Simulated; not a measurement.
A geometry from early in the relaxation of Li on the 1x1 (111) surface of fcc Ni, ferromagnetic, one in a 2x2 cell, started at the site 'bridge Ni-Ni (span 2.5 Å)'.

```yaml
crystal:
  lattice:
    - [4.97715, 0.00000, 0.00000]
    - [-2.48857, 4.31034, 0.00000]
    - [0.00000, 0.00000, 25.50000]
  atoms:
    - { symbol: Ni, position: [0.16667, 0.33333, 0.38155] }
    - { symbol: Ni, position: [0.16667, 0.83333, 0.38155] }
    - { symbol: Ni, position: [0.66667, 0.33333, 0.38155] }
    - { symbol: Ni, position: [0.66667, 0.83333, 0.38155] }
    - { symbol: Ni, position: [0.33333, 0.16667, 0.46024] }
    - { symbol: Ni, position: [0.33333, 0.66667, 0.46024] }
    - { symbol: Ni, position: [0.83333, 0.16667, 0.46024] }
    - { symbol: Ni, position: [0.83333, 0.66667, 0.46024] }
    - { symbol: Ni, position: [0.99980, 0.99990, 0.53992] }
    - { symbol: Ni, position: [0.99942, 0.49971, 0.53979] }
    - { symbol: Ni, position: [0.50040, 0.00014, 0.54001] }
    - { symbol: Ni, position: [0.50039, 0.50026, 0.54001] }
    - { symbol: Ni, position: [0.16668, 0.33442, 0.61838] }
    - { symbol: Ni, position: [0.16668, 0.83226, 0.61838] }
    - { symbol: Ni, position: [0.66611, 0.33306, 0.61930] }
    - { symbol: Ni, position: [0.66738, 0.83369, 0.61935] }
    - { symbol: Li, position: [0.16648, 0.08324, 0.69942] }
```

Model: 17-atom slab, 6.0 Å thick at the start under the adsorbate (thin: gaps and levels are the slab's own), 7x7x1 mesh, Fermi-Dirac 0.1 eV, dipole correction, one frame; symmetry of the start imposed; spin-polarised, no spin-orbit, no U, no dispersion correction.

Q: Which of the free atoms feel forces over three tenths of the largest with PBE, and what are they? Held atoms (counted from 1): 1, 2, 3, 4, 5, 6, 7, 8.

A: 

```json
[
 {"atom": "Ni16", "Fx (eV/Å)": "0.01", "Fy": "0.00", "Fz": "0.22"},
 {"atom": "Ni15", "Fx (eV/Å)": "-0.01", "Fy": "-0.01", "Fz": "0.20"},
 {"atom": "Ni13", "Fx (eV/Å)": "-0.07", "Fy": "0.13", "Fz": "-0.10"},
 {"atom": "Ni14", "Fx (eV/Å)": "0.08", "Fy": "-0.13", "Fz": "-0.10"},
 {"atom": "Li17", "Fx (eV/Å)": "0.00", "Fy": "0.00", "Fz": "-0.12"},
 {"atom": "Ni10", "Fx (eV/Å)": "-0.03", "Fy": "-0.02", "Fz": "-0.09"}
]
```
